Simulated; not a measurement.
System: CsCl-type TiCo. Method: PBEsol (plane waves, PAW).

Settings: plane-wave cutoff 520 eV, 18×18×18 k mesh, Fermi–Dirac smearing 0.05 eV, no spin polarisation, scalar-relativistic PAW data made under PBE.

Energies at three volumes about the minimum:

| V (Å³/atom) | E − E_lowest (meV/atom) |
|---|---|
| 12.365 | 3.16 |
| 12.617 | 0.00 |
| 12.870 | 3.02 |

### Question
Fit a parabola by hand: where is the minimum, what lattice constant follows, and what is the bulk modulus?

### Answer
Slopes: (0.00 − 3.16)/(12.617 − 12.365) = -12.540 and (3.02 − 0.00)/(12.870 − 12.617) = 11.937 meV/Å³. Curvature E″ = 2 × (11.937 − (-12.540))/(12.870 − 12.365) = 96.939 meV/Å⁶. From the middle of the first interval, the slope vanishes at V0 = 12.4910 − (-12.540)/96.939 = 12.620 Å³/atom. B = V0 E″ = 12.620 × 96.939 meV/Å³ × 0.1602 GPa per meV/Å³ = 196 GPa. With 2 atoms in the cube, a = (2 × 12.620)^(1/3) = 2.933 Å. The full Birch–Murnaghan fit to all volumes gives V0 = 12.616 Å³/atom and B0 = 196 GPa.

Measured, for comparison: bulk modulus 154 GPa, lattice constant a 2.995 Å (room temperature, no zero-point or thermal correction; as tabulated in Yamada et al. (2019), arXiv:1910.09660). Computed less measured: bulk modulus +27 %.
